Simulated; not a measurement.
# How the formation enthalpy of CsCl-type SrO (model structure) moves with the method

No measured value is used here. Values are static-lattice energies at 0 K, relative to fcc Sr metal and O₂ gas.

```
level (code)         value (eV/atom)
-------------------  ---------------
LDA                  -2.732
PBE                  -2.305
PBEsol                    ?
PBE-D3(BJ)           -2.481
PBE-D4               -2.418
rVV10                     ?
r²SCAN                    ?
HSE06                -2.352
PBE0                 -2.385
```

Problem. What belongs in the gaps?

Solution. 
- PBEsol, value (eV/atom): -2.437
- rVV10, value (eV/atom): -2.583
- r²SCAN, value (eV/atom): -2.598

HSE06, PBE0: exact exchange on metals is sensitive to the k mesh and can open a false gap. Values are at the level's own relaxed cell; PBE0 at the r²SCAN cell. PBE-D4: an interatomic distance lies near a switch of the dispersion term, which can move the relaxed cell. The program's density-functional and Hartree–Fock values are scalar-relativistic unless marked +SOC, with PAW data made under PBE.

A model structure was made by putting elements into a prototype or built by hand; it is no filed structure, need not be a known phase, and can be a saddle point held by its symmetry.
